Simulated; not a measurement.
GaP (zinc blende type) under epitaxial strain on (001)

In-plane vectors held, the normal and the atoms relaxed at PBE; strains carry about 0.1 % of mesh error. Materials are held in the type named, stable or not.

Levels used, each named beside its values: PBE (plane waves to 420 eV, PAW); r2SCAN (plane waves to 500 eV, PAW); PBE with spin-orbit coupling (plane waves to 420 eV, PAW); HSE06 (plane waves to 420 eV, PAW); HSE06 with spin-orbit coupling (plane waves to 420 eV, PAW). Geometries and values that name no level are of the first. Values not marked SOC have no spin–orbit coupling; PBE gaps are too small against experiment. HSE06 ran on meshes of its own (5×5×4, 5×5×3, 4×4×3, 4×4×4); its edges and gaps are taken over the mesh and over extra points off it, mostly where PBE has its edges.

| in-plane lattice of | strain a1 (%) | strain a2 (%) | strain along the normal (%) | PBE gap (eV) | HSE06 gap (eV) | HSE06+SOC gap (eV) |
|---|---|---|---|---|---|---|
| Si -3 % | -3.61 | -3.61 | +2.97 | 1.25 | 1.91 | 1.88 |
| Si -2 % | -2.61 | -2.61 | +2.15 | 1.36 | 2.03 | 2.00 |
| GaP -1 % | -0.99 | -0.99 | +0.79 | 1.54 | 2.21 | 2.18 |
| Si | -0.63 | -0.63 | +0.53 | 1.58 | 2.25 | 2.22 |
| GaP +1 % | +1.01 | +1.01 | -0.84 | 1.42 | 2.21 | 2.21 |
| AlP +1 % | +1.04 | +1.04 | -0.89 | 1.41 | 2.20 | 2.20 |
| GaAs -3 % | +1.25 | +1.25 | -1.05 | 1.38 | 2.17 | 2.18 |
| GaAs -2 % | +2.30 | +2.30 | … | 1.22 | 2.00 | 2.06 |
| Si +3 % | +2.35 | +2.35 | … | 1.21 | 1.99 | 2.06 |
| GaAs -1 % | +3.34 | +3.34 | -2.86 | 1.06 | 1.84 | 1.94 |
| AlAs | +4.05 | +4.05 | -3.48 | 0.95 | 1.73 | – |
| GaAs | +4.38 | +4.38 | -3.78 | 0.90 | 1.67 | 1.77 |
| GaAs +3 % | +7.52 | +7.52 | -6.62 | 0.46 | 1.20 | 1.27 |
| InP | +8.25 | +8.25 | -7.33 | 0.36 | 1.09 | 1.16 |

Fill in the missing entries.


- GaAs -2 %, strain along the normal (%): -1.96
- Si +3 %, strain along the normal (%): -2.01
